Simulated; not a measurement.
**What uniaxial strain ε_zz = +2.50 % does to ZnS**

The reference is ZnS in the zinc blende structure (space group F-43m, No. 216; a = 5.443 Å). Axes: x, y, z lie along the cube axes.

Perturbation: the cell is stretched by 2.50 % along z with no lateral relaxation, atoms relaxed at fixed cell.

All numbers come from PBE (PAW, spin-orbit coupling left out). Settings: 10×10×10 k-points, 0.05 eV Fermi–Dirac smearing.

```json
[
 {"quantity": "volume per atom", "base": "20.16 Å³", "changed": "20.67 Å³", "shift": "+0.504 Å³"},
 {"quantity": "shortest interatomic distance", "base": "2.357 Å", "changed": "2.377 Å", "shift": "+0.020 Å"},
 {"quantity": "energy relative to the base (free energy F)", "base": "0 meV/atom", "changed": "+3.7 meV/atom", "shift": "+3.7 meV/atom"},
 {"quantity": "pressure (mean of the normal stresses, compression positive)", "base": "0.01 GPa", "changed": "-1.63 GPa", "shift": "-1.64 GPa"},
 {"quantity": "band gap", "base": "2.02 eV", "changed": "1.88 eV", "shift": "-0.14 eV"},
 {"quantity": "gap character", "base": "direct at Γ", "changed": "direct at Γ", "shift": "–"},
 {"quantity": "electron mass", "base": "0.17 mₑ (at Γ)", "changed": "0.16 mₑ (at Γ)", "shift": "–"},
 {"quantity": "valence-band top at Γ (three highest levels, from the VBM)", "base": "0.00, 0.00, 0.00 eV", "changed": "0.00, 0.00, -0.09 eV", "shift": "–"},
 {"quantity": "valley order (the lowest conduction-band minima on the path, energy above the VBM, named in the base's zone)", "base": "Γ 2.02 eV; L along ⟨111⟩ 3.26 eV; X along ⟨100⟩ 3.45 eV", "changed": "Γ 1.88 eV; L along [111] 3.18 eV", "shift": "–"},
 {"quantity": "stress (xx, yy, zz, yz, xz, xy; compression positive)", "base": "–", "changed": "(-1.27, -1.27, -2.35, 0.00, 0.00, 0.00) GPa", "shift": "–"}
]
```

Final structure:

```xyz
2
Lattice="0.0000 2.7217 2.7898 2.7217 0.0000 2.7898 2.7217 2.7217 0.0000" Properties=species:S:1:pos:R:3 pbc="T T T"
Zn     0.0000     0.0000     0.0000
S      1.3609     1.3609     1.3949
```

Effective masses come from finite differences of ±0.01 Å⁻¹. Whether these cells are dynamically stable was not tested. k-point labels follow each cell's own Brillouin zone.
